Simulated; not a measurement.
A periodic model of molten Si30N44Zr3: The frame is taken from the liquid, at a set temperature of 3300 K (mean kinetic temperature of the stretch 3289 K), run with the CHGNet potential and a short-range wall. N atoms were pushed apart under 1.9 Å during the dynamics, to hinder bonds among them. The volume is set by the preparation, not predicted. It is a model cell: composition and starting density were chosen by hand, and all elements were melted together. Levels lie close to the Fermi energy in this frame, and no moments were tried. The stretch lasted under a few ps.

```yaml
crystal:
  lattice:
    - [9.55201, 0.00000, 0.00000]
    - [0.00000, 9.55201, 0.00000]
    - [0.00000, 0.00000, 9.55201]
  atoms:
    - { symbol: Si, position: [0.48798, 0.78630, 0.85421] }
    - { symbol: Si, position: [0.91153, 0.88176, 0.28547] }
    - { symbol: Si, position: [0.88218, 0.35642, 0.29491] }
    - { symbol: Si, position: [0.76198, 0.18676, 0.50289] }
    - { symbol: Si, position: [0.61393, 0.59006, 0.66384] }
    - { symbol: Si, position: [0.86779, 0.12544, 0.17096] }
    - { symbol: Si, position: [0.51837, 0.42473, 0.44911] }
    - { symbol: Si, position: [0.19399, 0.04424, 0.24004] }
    - { symbol: Si, position: [0.87614, 0.05883, 0.77674] }
    - { symbol: Si, position: [0.55774, 0.86726, 0.30143] }
    - { symbol: Si, position: [0.25822, 0.38966, 0.66274] }
    - { symbol: Si, position: [0.12327, 0.84944, 0.00976] }
    - { symbol: Si, position: [0.04762, 0.63264, 0.90375] }
    - { symbol: Si, position: [0.19256, 0.32361, 0.34857] }
    - { symbol: Si, position: [0.72214, 0.95563, 0.97353] }
    - { symbol: Si, position: [0.11963, 0.12437, 0.95249] }
    - { symbol: Si, position: [0.59306, 0.91764, 0.63345] }
    - { symbol: Si, position: [0.92513, 0.38141, 0.71861] }
    - { symbol: Si, position: [0.05279, 0.13060, 0.51097] }
    - { symbol: Si, position: [0.42361, 0.99665, 0.00992] }
    - { symbol: Si, position: [0.56367, 0.24846, 0.17729] }
    - { symbol: Si, position: [0.39347, 0.59444, 0.17653] }
    - { symbol: Si, position: [0.59203, 0.48519, 0.98152] }
    - { symbol: Si, position: [0.85504, 0.85107, 0.55535] }
    - { symbol: Si, position: [0.29313, 0.31931, 0.02537] }
    - { symbol: Si, position: [0.77931, 0.65009, 0.22114] }
    - { symbol: Si, position: [0.38949, 0.74188, 0.47026] }
    - { symbol: Si, position: [0.05975, 0.70602, 0.64655] }
    - { symbol: Si, position: [0.86842, 0.54526, 0.50335] }
    - { symbol: Si, position: [0.80250, 0.44221, 0.00421] }
    - { symbol: N, position: [0.13489, 0.60104, 0.08143] }
    - { symbol: N, position: [0.50786, 0.85707, 0.48358] }
    - { symbol: N, position: [0.16906, 0.15050, 0.39184] }
    - { symbol: N, position: [0.68122, 0.35077, 0.92100] }
    - { symbol: N, position: [0.06986, 0.90373, 0.18916] }
    - { symbol: N, position: [0.43204, 0.19116, 0.03701] }
    - { symbol: N, position: [0.33164, 0.36118, 0.46303] }
    - { symbol: N, position: [0.73045, 0.02798, 0.80538] }
    - { symbol: N, position: [0.69481, 0.10621, 0.07589] }
    - { symbol: N, position: [0.41238, 0.50124, 0.03382] }
    - { symbol: N, position: [0.99391, 0.02089, 0.63104] }
    - { symbol: N, position: [0.08433, 0.32880, 0.63380] }
    - { symbol: N, position: [0.26259, 0.96472, 0.97748] }
    - { symbol: N, position: [0.93517, 0.67486, 0.26965] }
    - { symbol: N, position: [0.50824, 0.39975, 0.25515] }
    - { symbol: N, position: [0.37614, 0.05625, 0.23908] }
    - { symbol: N, position: [0.82862, 0.52918, 0.66861] }
    - { symbol: N, position: [0.67473, 0.33266, 0.53856] }
    - { symbol: N, position: [0.03660, 0.43290, 0.28754] }
    - { symbol: N, position: [0.95081, 0.71037, 0.50899] }
    - { symbol: N, position: [0.19421, 0.57110, 0.58862] }
    - { symbol: N, position: [0.48795, 0.59417, 0.50958] }
    - { symbol: N, position: [0.74145, 0.51635, 0.38381] }
    - { symbol: N, position: [0.43102, 0.73759, 0.28873] }
    - { symbol: N, position: [0.83811, 0.23245, 0.73029] }
    - { symbol: N, position: [0.06185, 0.15884, 0.15220] }
    - { symbol: N, position: [0.98172, 0.00522, 0.91996] }
    - { symbol: N, position: [0.73022, 0.59193, 0.07591] }
    - { symbol: N, position: [0.59045, 0.64966, 0.85736] }
    - { symbol: N, position: [0.59659, 0.08939, 0.55375] }
    - { symbol: N, position: [0.95437, 0.46570, 0.88650] }
    - { symbol: N, position: [0.72871, 0.82294, 0.26529] }
    - { symbol: N, position: [0.41938, 0.85463, 0.69994] }
    - { symbol: N, position: [0.54681, 0.88908, 0.01784] }
    - { symbol: N, position: [0.90301, 0.20633, 0.40255] }
    - { symbol: N, position: [0.67795, 0.10490, 0.22630] }
    - { symbol: N, position: [0.72482, 0.78152, 0.68208] }
    - { symbol: N, position: [0.25533, 0.51628, 0.25068] }
    - { symbol: N, position: [0.84014, 0.98710, 0.42336] }
    - { symbol: N, position: [0.01283, 0.76851, 0.79465] }
    - { symbol: N, position: [0.23173, 0.72603, 0.10112] }
    - { symbol: N, position: [0.18039, 0.28319, 0.90486] }
    - { symbol: N, position: [0.78283, 0.33126, 0.14656] }
    - { symbol: N, position: [0.24661, 0.86426, 0.43564] }
    - { symbol: Zr, position: [0.15891, 0.66901, 0.33066] }
    - { symbol: Zr, position: [0.38601, 0.03529, 0.47182] }
    - { symbol: Zr, position: [0.61063, 0.24976, 0.72976] }
```

Level of theory: PBE, scalar-relativistic without spin-orbit coupling (plane waves to 420 eV, PAW). Sampling: the zone centre alone; Fermi-Dirac width 0.1 eV; no spin polarisation. One k-point is coarse where levels lie close to the Fermi energy, as here: forces can move by some tenths of an eV/Å on a denser mesh.

Question: What static pressure (without the ions' kinetic part) does the frame have on this sampling and cutoff?

Answer: 5.32 GPa

Question: Give the DFT forces beside those of the CHGNet potential, and the mean absolute difference of the components.

Answer: 
```json
[
 {"atom": "Si1", "Fx": "-0.70", "Fy": "0.91", "Fz": "0.27", "Fx CHGNet": "-0.78", "Fy CHGNet": "1.00", "Fz CHGNet": "-0.08"},
 {"atom": "Si2", "Fx": "-2.05", "Fy": "-1.33", "Fz": "-1.44", "Fx CHGNet": "-0.98", "Fy CHGNet": "-1.70", "Fz CHGNet": "-0.36"},
 {"atom": "Si3", "Fx": "-1.07", "Fy": "2.17", "Fz": "1.49", "Fx CHGNet": "-1.65", "Fy CHGNet": "1.44", "Fz CHGNet": "1.05"},
 {"atom": "Si4", "Fx": "-1.47", "Fy": "-3.41", "Fz": "0.53", "Fx CHGNet": "-0.78", "Fy CHGNet": "-2.75", "Fz CHGNet": "1.01"},
 {"atom": "Si5", "Fx": "1.68", "Fy": "2.14", "Fz": "1.14", "Fx CHGNet": "1.98", "Fy CHGNet": "2.76", "Fz CHGNet": "0.84"},
 {"atom": "Si6", "Fx": "-0.35", "Fy": "0.77", "Fz": "-0.78", "Fx CHGNet": "0.62", "Fy CHGNet": "1.71", "Fz CHGNet": "-0.67"},
 {"atom": "Si7", "Fx": "-0.32", "Fy": "-0.95", "Fz": "-3.20", "Fx CHGNet": "-0.04", "Fy CHGNet": "-0.76", "Fz CHGNet": "-2.50"},
 {"atom": "Si8", "Fx": "-1.95", "Fy": "-0.17", "Fz": "-0.90", "Fx CHGNet": "-0.83", "Fy CHGNet": "-0.39", "Fz CHGNet": "-0.44"},
 {"atom": "Si9", "Fx": "15.11", "Fy": "3.36", "Fz": "-2.79", "Fx CHGNet": "13.14", "Fy CHGNet": "2.73", "Fz CHGNet": "-2.77"},
 {"atom": "Si10", "Fx": "1.03", "Fy": "0.10", "Fz": "-0.91", "Fx CHGNet": "0.21", "Fy CHGNet": "-0.35", "Fz CHGNet": "0.20"},
 {"atom": "Si11", "Fx": "-0.65", "Fy": "1.56", "Fz": "-3.03", "Fx CHGNet": "-1.99", "Fy CHGNet": "1.98", "Fz CHGNet": "-3.30"},
 {"atom": "Si12", "Fx": "0.05", "Fy": "1.16", "Fz": "1.49", "Fx CHGNet": "-0.31", "Fy CHGNet": "1.96", "Fz CHGNet": "0.12"},
 {"atom": "Si13", "Fx": "-1.65", "Fy": "-3.44", "Fz": "2.53", "Fx CHGNet": "-0.64", "Fy CHGNet": "-2.46", "Fz CHGNet": "1.20"},
 {"atom": "Si14", "Fx": "-0.02", "Fy": "5.41", "Fz": "-1.87", "Fx CHGNet": "-0.78", "Fy CHGNet": "4.78", "Fz CHGNet": "-0.81"},
 {"atom": "Si15", "Fx": "-0.28", "Fy": "0.21", "Fz": "1.01", "Fx CHGNet": "-0.82", "Fy CHGNet": "-0.19", "Fz CHGNet": "-0.44"},
 {"atom": "Si16", "Fx": "-0.87", "Fy": "-0.84", "Fz": "2.48", "Fx CHGNet": "-0.57", "Fy CHGNet": "-1.46", "Fz CHGNet": "2.22"},
 {"atom": "Si17", "Fx": "0.75", "Fy": "-1.48", "Fz": "0.77", "Fx CHGNet": "-0.05", "Fy CHGNet": "-1.21", "Fz CHGNet": "1.01"},
 {"atom": "Si18", "Fx": "2.72", "Fy": "1.84", "Fz": "1.42", "Fx CHGNet": "2.02", "Fy CHGNet": "1.25", "Fz CHGNet": "0.89"},
 {"atom": "Si19", "Fx": "-4.27", "Fy": "2.91", "Fz": "2.73", "Fx CHGNet": "-3.28", "Fy CHGNet": "2.49", "Fz CHGNet": "2.56"},
 {"atom": "Si20", "Fx": "-2.79", "Fy": "7.58", "Fz": "3.91", "Fx CHGNet": "-1.93", "Fy CHGNet": "6.21", "Fz CHGNet": "3.23"},
 {"atom": "Si21", "Fx": "-0.41", "Fy": "0.09", "Fz": "-0.71", "Fx CHGNet": "-0.09", "Fy CHGNet": "-0.04", "Fz CHGNet": "-0.50"},
 {"atom": "Si22", "Fx": "-0.72", "Fy": "0.92", "Fz": "1.71", "Fx CHGNet": "0.82", "Fy CHGNet": "0.53", "Fz CHGNet": "2.04"},
 {"atom": "Si23", "Fx": "-7.39", "Fy": "6.20", "Fz": "-0.70", "Fx CHGNet": "-3.39", "Fy CHGNet": "4.60", "Fz CHGNet": "-0.52"},
 {"atom": "Si24", "Fx": "-1.39", "Fy": "2.55", "Fz": "0.70", "Fx CHGNet": "-0.68", "Fy CHGNet": "2.11", "Fz CHGNet": "0.91"},
 {"atom": "Si25", "Fx": "3.95", "Fy": "1.47", "Fz": "1.72", "Fx CHGNet": "3.12", "Fy CHGNet": "1.58", "Fz CHGNet": "1.27"},
 {"atom": "Si26", "Fx": "-2.53", "Fy": "0.47", "Fz": "5.30", "Fx CHGNet": "-2.36", "Fy CHGNet": "0.12", "Fz CHGNet": "4.67"},
 {"atom": "Si27", "Fx": "-3.06", "Fy": "-2.98", "Fz": "0.88", "Fx CHGNet": "-3.14", "Fy CHGNet": "-2.12", "Fz CHGNet": "0.51"},
 {"atom": "Si28", "Fx": "5.18", "Fy": "-4.11", "Fz": "-2.28", "Fx CHGNet": "4.18", "Fy CHGNet": "-3.61", "Fz CHGNet": "-2.56"},
 {"atom": "Si29", "Fx": "-0.04", "Fy": "0.86", "Fz": "-3.03", "Fx CHGNet": "0.30", "Fy CHGNet": "1.01", "Fz CHGNet": "-2.15"},
 {"atom": "Si30", "Fx": "9.01", "Fy": "-1.01", "Fz": "0.34", "Fx CHGNet": "4.63", "Fy CHGNet": "0.17", "Fz CHGNet": "0.03"},
 {"atom": "N31", "Fx": "-0.06", "Fy": "2.34", "Fz": "-2.60", "Fx CHGNet": "1.12", "Fy CHGNet": "3.29", "Fz CHGNet": "-1.86"},
 {"atom": "N32", "Fx": "5.76", "Fy": "4.07", "Fz": "-1.49", "Fx CHGNet": "5.29", "Fy CHGNet": "3.73", "Fz CHGNet": "-1.96"},
 {"atom": "N33", "Fx": "2.55", "Fy": "-2.32", "Fz": "-0.17", "Fx CHGNet": "2.37", "Fy CHGNet": "-0.96", "Fz CHGNet": "-0.83"},
 {"atom": "N34", "Fx": "-2.30", "Fy": "0.65", "Fz": "-2.13", "Fx CHGNet": "-2.24", "Fy CHGNet": "-0.19", "Fz CHGNet": "-1.86"},
 {"atom": "N35", "Fx": "0.91", "Fy": "-0.31", "Fz": "1.25", "Fx CHGNet": "0.11", "Fy CHGNet": "-0.01", "Fz CHGNet": "0.84"},
 {"atom": "N36", "Fx": "1.43", "Fy": "0.95", "Fz": "-0.77", "Fx CHGNet": "1.11", "Fy CHGNet": "0.64", "Fz CHGNet": "-0.52"},
 {"atom": "N37", "Fx": "0.95", "Fy": "-1.32", "Fz": "2.37", "Fx CHGNet": "0.98", "Fy CHGNet": "-1.15", "Fz CHGNet": "2.50"},
 {"atom": "N38", "Fx": "-14.48", "Fy": "-4.01", "Fz": "3.15", "Fx CHGNet": "-13.37", "Fy CHGNet": "-3.53", "Fz CHGNet": "3.37"},
 {"atom": "N39", "Fx": "1.63", "Fy": "-1.22", "Fz": "-1.53", "Fx CHGNet": "1.28", "Fy CHGNet": "-0.94", "Fz CHGNet": "-0.09"},
 {"atom": "N40", "Fx": "1.31", "Fy": "-3.07", "Fz": "-4.48", "Fx CHGNet": "0.86", "Fy CHGNet": "-2.30", "Fz CHGNet": "-3.67"},
 {"atom": "N41", "Fx": "-1.62", "Fy": "-2.40", "Fz": "1.55", "Fx CHGNet": "-0.99", "Fy CHGNet": "-2.09", "Fz CHGNet": "1.01"},
 {"atom": "N42", "Fx": "-1.02", "Fy": "-1.93", "Fz": "-0.77", "Fx CHGNet": "-0.56", "Fy CHGNet": "-1.52", "Fz CHGNet": "-1.05"},
 {"atom": "N43", "Fx": "-4.75", "Fy": "1.39", "Fz": "-1.70", "Fx CHGNet": "-4.61", "Fy CHGNet": "0.81", "Fz CHGNet": "-1.42"},
 {"atom": "N44", "Fx": "4.71", "Fy": "3.61", "Fz": "-0.49", "Fx CHGNet": "5.00", "Fy CHGNet": "3.07", "Fz CHGNet": "0.25"},
 {"atom": "N45", "Fx": "0.84", "Fy": "-0.82", "Fz": "1.98", "Fx CHGNet": "0.71", "Fy CHGNet": "-0.10", "Fz CHGNet": "1.79"},
 {"atom": "N46", "Fx": "0.47", "Fy": "-1.52", "Fz": "1.19", "Fx CHGNet": "0.19", "Fy CHGNet": "-1.64", "Fz CHGNet": "0.56"},
 {"atom": "N47", "Fx": "-1.08", "Fy": "-1.13", "Fz": "0.63", "Fx CHGNet": "-1.46", "Fy CHGNet": "-0.81", "Fz CHGNet": "0.99"},
 {"atom": "N48", "Fx": "-4.30", "Fy": "2.02", "Fz": "0.04", "Fx CHGNet": "-3.92", "Fy CHGNet": "2.48", "Fz CHGNet": "-0.68"},
 {"atom": "N49", "Fx": "2.30", "Fy": "-0.97", "Fz": "3.03", "Fx CHGNet": "2.39", "Fy CHGNet": "-1.07", "Fz CHGNet": "1.82"},
 {"atom": "N50", "Fx": "1.19", "Fy": "0.68", "Fz": "0.05", "Fx CHGNet": "0.59", "Fy CHGNet": "0.45", "Fz CHGNet": "0.08"},
 {"atom": "N51", "Fx": "-1.62", "Fy": "2.90", "Fz": "0.98", "Fx CHGNet": "-1.19", "Fy CHGNet": "2.35", "Fz CHGNet": "1.06"},
 {"atom": "N52", "Fx": "2.63", "Fy": "-1.74", "Fz": "3.23", "Fx CHGNet": "2.27", "Fy CHGNet": "-1.36", "Fz CHGNet": "3.19"},
 {"atom": "N53", "Fx": "1.17", "Fy": "0.57", "Fz": "-2.76", "Fx CHGNet": "0.82", "Fy CHGNet": "-0.26", "Fz CHGNet": "-2.85"},
 {"atom": "N54", "Fx": "1.18", "Fy": "-2.11", "Fz": "-3.15", "Fx CHGNet": "0.52", "Fy CHGNet": "-1.72", "Fz CHGNet": "-3.14"},
 {"atom": "N55", "Fx": "-1.11", "Fy": "-1.01", "Fz": "-1.75", "Fx CHGNet": "-0.74", "Fy CHGNet": "-0.70", "Fz CHGNet": "-1.37"},
 {"atom": "N56", "Fx": "1.27", "Fy": "0.23", "Fz": "-2.16", "Fx CHGNet": "0.48", "Fy CHGNet": "-0.01", "Fz CHGNet": "-2.09"},
 {"atom": "N57", "Fx": "1.10", "Fy": "1.43", "Fz": "-0.19", "Fx CHGNet": "1.41", "Fy CHGNet": "1.17", "Fz CHGNet": "0.79"},
 {"atom": "N58", "Fx": "-2.39", "Fy": "-3.48", "Fz": "-5.13", "Fx CHGNet": "-2.16", "Fy CHGNet": "-2.49", "Fz CHGNet": "-4.23"},
 {"atom": "N59", "Fx": "-0.37", "Fy": "-3.97", "Fz": "-1.78", "Fx CHGNet": "0.07", "Fy CHGNet": "-4.02", "Fz CHGNet": "-1.35"},
 {"atom": "N60", "Fx": "1.14", "Fy": "-0.61", "Fz": "1.50", "Fx CHGNet": "1.19", "Fy CHGNet": "-0.51", "Fz CHGNet": "0.87"},
 {"atom": "N61", "Fx": "-0.72", "Fy": "0.85", "Fz": "1.85", "Fx CHGNet": "-0.60", "Fy CHGNet": "0.76", "Fz CHGNet": "1.71"},
 {"atom": "N62", "Fx": "-1.54", "Fy": "-1.57", "Fz": "-1.13", "Fx CHGNet": "-1.08", "Fy CHGNet": "-0.66", "Fz CHGNet": "-1.22"},
 {"atom": "N63", "Fx": "1.91", "Fy": "0.65", "Fz": "2.95", "Fx CHGNet": "1.59", "Fy CHGNet": "0.66", "Fz CHGNet": "2.09"},
 {"atom": "N64", "Fx": "2.29", "Fy": "-4.05", "Fz": "-2.58", "Fx CHGNet": "3.01", "Fy CHGNet": "-3.15", "Fz CHGNet": "-2.08"},
 {"atom": "N65", "Fx": "0.36", "Fy": "3.04", "Fz": "-0.83", "Fx CHGNet": "0.77", "Fy CHGNet": "1.40", "Fz CHGNet": "-0.79"},
 {"atom": "N66", "Fx": "-2.21", "Fy": "-0.53", "Fz": "1.45", "Fx CHGNet": "-1.53", "Fy CHGNet": "0.11", "Fz CHGNet": "0.32"},
 {"atom": "N67", "Fx": "-1.01", "Fy": "1.97", "Fz": "-3.80", "Fx CHGNet": "-1.17", "Fy CHGNet": "1.03", "Fz CHGNet": "-3.08"},
 {"atom": "N68", "Fx": "2.15", "Fy": "-3.34", "Fz": "0.27", "Fx CHGNet": "1.38", "Fy CHGNet": "-4.92", "Fz CHGNet": "0.60"},
 {"atom": "N69", "Fx": "0.92", "Fy": "-3.83", "Fz": "1.53", "Fx CHGNet": "0.28", "Fy CHGNet": "-2.80", "Fz CHGNet": "1.09"},
 {"atom": "N70", "Fx": "0.64", "Fy": "-0.20", "Fz": "2.11", "Fx CHGNet": "0.19", "Fy CHGNet": "0.03", "Fz CHGNet": "2.60"},
 {"atom": "N71", "Fx": "-0.10", "Fy": "-2.99", "Fz": "-0.45", "Fx CHGNet": "-2.09", "Fy CHGNet": "-3.29", "Fz CHGNet": "-0.88"},
 {"atom": "N72", "Fx": "-0.73", "Fy": "-0.97", "Fz": "-1.19", "Fx CHGNet": "-0.44", "Fy CHGNet": "-0.80", "Fz CHGNet": "-1.02"},
 {"atom": "N73", "Fx": "3.19", "Fy": "-1.58", "Fz": "2.55", "Fx CHGNet": "1.91", "Fy CHGNet": "-2.23", "Fz CHGNet": "1.49"},
 {"atom": "N74", "Fx": "-0.17", "Fy": "-1.00", "Fz": "1.36", "Fx CHGNet": "-0.13", "Fy CHGNet": "-0.84", "Fz CHGNet": "1.00"},
 {"atom": "Zr75", "Fx": "-5.60", "Fy": "1.57", "Fz": "-0.20", "Fx CHGNet": "-4.51", "Fy CHGNet": "2.48", "Fz CHGNet": "1.48"},
 {"atom": "Zr76", "Fx": "-2.54", "Fy": "2.35", "Fz": "-1.73", "Fx CHGNet": "-1.95", "Fy CHGNet": "1.24", "Fz CHGNet": "-1.07"},
 {"atom": "Zr77", "Fx": "0.22", "Fy": "-0.24", "Fz": "1.19", "Fx CHGNet": "0.94", "Fy CHGNet": "-1.02", "Fz CHGNet": "0.99"}
]
```
(forces in eV/Å)
Mean absolute difference 0.582 eV/Å against an r.m.s. DFT component of 2.71 eV/Å.
